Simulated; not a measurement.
For L1₀ (CuAu-type) FePd, r²SCAN (plane waves, PAW) gives:

```
Item                                    Result
------------------------------  --------------
equilibrium lattice constant a         2.707 Å
lattice parameter c                    3.739 Å
formation enthalpy              -0.124 eV/atom
Fe site moment                         3.27 μB
```

What does r²SCANh (PAW) give for the same quantities?


- lattice constant a: 2.715 Å (grows by 0.3 %)
- lattice parameter c: 3.734 Å (shrinks by 0.1 %)
- formation enthalpy: -0.232 eV/atom (moves by -0.108 eV/atom)
- Fe site moment: 3.41 μB (grows by 0.14 μB)

Changes are worked out from the printed values.

Unless a cell is named, each level is at its own relaxed cell (r²SCAN 13.70, r²SCANh 13.76 Å³/atom).

Spin-polarised runs: r²SCAN (parallel moments), r²SCANh (parallel moments). Formation enthalpies are against ferromagnetic bcc Fe and fcc Pd with no moment set.

The program's density-functional and Hartree–Fock values are scalar-relativistic unless marked +SOC, with PAW data made under PBE.
